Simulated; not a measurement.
# Zr₂Cu (I4/mmm, No. 139): c axis length by level of theory

No measured value is used here.

| level (code) | value (Å) |
|---|---|
| LDA | ? |
| PBE | 11.214 |
| PBEsol | 11.057 |

Problem. Complete the blanks.

Solution. 
- LDA, value (Å): 10.943

The program's density-functional and Hartree–Fock values are scalar-relativistic unless marked +SOC, with PAW data made under PBE.
